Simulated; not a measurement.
We look at the surface energy of the Pd(111) slab, the mean of its two faces. Reaction: 16 Pd (fcc) → cell A.

Cell A: a slab of Pd (fcc, Fm-3m) cut along (111), 16 atoms, hexagonal cell of 2.79 Å (6.7 Å²), symmetry P-3m1, 34.2 Å thick under 16 Å of vacuum, in-plane vectors held at the crystal's; planes from bottom to top: Pd × 16; all atoms within 0.5 Å of the crystal's sites, so no reconstruction; spin state with PBE: run without spin, k-point mesh 19×19×1.
```
CELL_PARAMETERS angstrom
      2.79000     0.00000     0.00000
      1.39500     2.41621     0.00000
      0.00000     0.00000    50.17043
ATOMIC_POSITIONS crystal
  Pd 0.00000 0.00000 0.15954
  Pd 0.33333 0.33333 0.20500
  Pd 0.66667 0.66667 0.25025
  Pd 0.00000 0.00000 0.29563
  Pd 0.33333 0.33333 0.34103
  Pd 0.66667 0.66667 0.38646
  Pd 0.00000 0.00000 0.43187
  Pd 0.33333 0.33333 0.47729
  Pd 0.66667 0.66667 0.52271
  Pd 0.00000 0.00000 0.56813
  Pd 0.33333 0.33333 0.61354
  Pd 0.66667 0.66667 0.65897
  Pd 0.00000 0.00000 0.70437
  Pd 0.33333 0.33333 0.74975
  Pd 0.66667 0.66667 0.79500
  Pd 0.00000 0.00000 0.84046
```

Reference: Pd (fcc, Fm-3m), 1 atom in the cell, a perfect crystal on lattice vectors that match the other cells', k-point mesh 19×19×20 on the run's own vectors.

Computed with an electronic-structure code (plane waves, PAW), the program's default PAW set, cutoff 420 eV, 500 eV for r2SCAN. The structures are at rest with PBE, within the held lattices; other levels are single points on them. Neutral cells; Fermi-Dirac smearing of at most 0.10 eV in the solids, energies taken to zero width. The lattices are those relaxed with PBE, so at other levels the solids can be strained, which adds to the spread. A dispersion term (D3(BJ), or D4 for r2SCAN) was computed beside these levels and is taken off wherever the name lacks it. Static lattices, no vibrational contributions. The structures are the rest points that the relaxations reached, not proven lowest. No correction for cell size.

Give the value at the level PBE.

1.33 J/m², for 16 Pd (fcc) → cell A.

What do the other levels give, and how wide is the spread?


| Method | value (J/m²) | less PBE |
|---|---|---|
| PBE+D3(BJ) | 2.10 | 0.77 |
| r2SCAN+D4 | 1.76 | 0.43 |

The levels span 0.77 J/m², from PBE (1.33) to PBE+D3(BJ) (2.10).

The program is a quantum-chemistry and plane-wave code.
